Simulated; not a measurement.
How the band gap of Al2O3 (C2/m, No. 12, 10 atoms in the cell; start mp-7048; θ-alumina, a metastable phase, not corundum) moves with the method

No measured value is used here.

```csv
level (code),value (eV),cell (Å³/atom)
LDA,4.84,9.16
PBE,4.46,9.66
PBEsol,4.54,9.42
PBE-D3(BJ),4.63,9.47
PBE-D4,4.64,9.45
```

Computed values are for a static lattice.  LDA, PBE, PBEsol, PBE-D3(BJ), PBE-D4: the gap is read on the k mesh or supercell of the run alone and can be too large. LDA, PBE, PBEsol, PBE-D3(BJ), PBE-D4: the relaxation could not lower the start's symmetry, so the cell can be a saddle point above a distorted one. Each level is taken at its own relaxed cell. The program's density-functional and Hartree–Fock values are scalar-relativistic unless marked +SOC, with PAW data made under PBE.

A start named mp-… is a Materials Project structure, which need not be a measured phase.

The program is a code for electronic structure.
